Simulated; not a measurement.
Take LiCl in the rock salt structure (space group Fm-3m, No. 225; a = 5.0642 Å) as the base. Axes: x, y, z lie along the cube axes.

Method: PBEsol (plane waves to 420 eV, PAW, without spin-orbit coupling).

Strains are applied to the cell and any free atomic positions relax; under biaxial strain the out-of-plane vector relaxes too.

One change was made to it. Results:

The shortest interatomic distance falls by 0.025 Å (2.532 Å → 2.507 Å); the valence-band top at Γ (three highest levels, from the VBM) amounts to 0.00, -0.05, -0.05 eV; the pressure (mean of the normal stresses, compression positive) goes from zero to 0.50 GPa; the band gap rises by 0.05 eV, from 6.35 eV to 6.40 eV.

Q: Which change produced these results?
A) biaxial strain +1.50 %, plane normal [001], relaxed out of plane
B) biaxial strain −1.00 %, plane normal [001], relaxed out of plane
C) biaxial strain +2.50 %, plane normal [001], relaxed out of plane
D) biaxial strain +3.00 %, plane normal [001], relaxed out of plane
E) biaxial strain −2.50 %, plane normal [001], relaxed out of plane

A: B, biaxial strain −1.00 %, plane normal [001], relaxed out of plane. For comparison, the band gap in the other runs: biaxial strain −2.50 %, plane normal [001], relaxed out of plane gives 6.48 eV; biaxial strain +1.50 %, plane normal [001], relaxed out of plane gives 6.21 eV; biaxial strain +2.50 %, plane normal [001], relaxed out of plane gives 6.12 eV; biaxial strain +3.00 %, plane normal [001], relaxed out of plane gives 6.07 eV.

Whether these cells are dynamically stable was not tested.

The program is a code for electronic structure.
